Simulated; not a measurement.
# CdS under a change: uniaxial strain ε_zz = +3.00 %

The reference is CdS in the zinc blende structure (space group F-43m, No. 216; a = 5.927 Å). Axes: x, y, z lie along the cube axes.

Modification: the cell is stretched by 3.00 % along z with no lateral relaxation, atoms relaxed at fixed cell.

All numbers come from PBE, no SOC. k-mesh 10×10×10 (Γ-centred); smearing 0.05 eV (Fermi–Dirac).

The volume per atom grows by 0.78 Å³, from 26.02 Å³ to 26.80 Å³ and the shortest interatomic distance grows by 2.6 pm to 259.2 pm. The energy grows by 4.8 meV/atom and the band gap shrinks by 0.10 eV, from 1.04 eV to 0.94 eV. The gap character stays direct at Γ and the electron mass goes from 0.12 mₑ (at Γ) to 0.11 mₑ (at Γ). The valence-band top at Γ (three highest levels, from the VBM) goes from 0.00, 0.00, 0.00 eV to 0.00, 0.00, -0.09 eV and the stress (xx, yy, zz, yz, xz, xy; compression positive) is (-1.27, -1.27, -1.94, 0.00, 0.00, 0.00) GPa.

Final structure:

```yaml
crystal:
  lattice:
    - [0.00000, 2.96333, 3.05223]
    - [2.96333, 0.00000, 3.05223]
    - [2.96333, 2.96333, 0.00000]
  atoms:
    - { symbol: Cd, position: [0.00000, 0.00000, 0.00000] }
    - { symbol: S, position: [0.25000, 0.25000, 0.25000] }
```

Cost of the whole job for the changed cell (relaxation, final SCF and bands): roughly 30 core-seconds.

Masses are band curvatures over ±0.01 Å⁻¹ around the edge. Whether these cells are dynamically stable was not tested. Labels are those of the standard path for the cell's own space group.
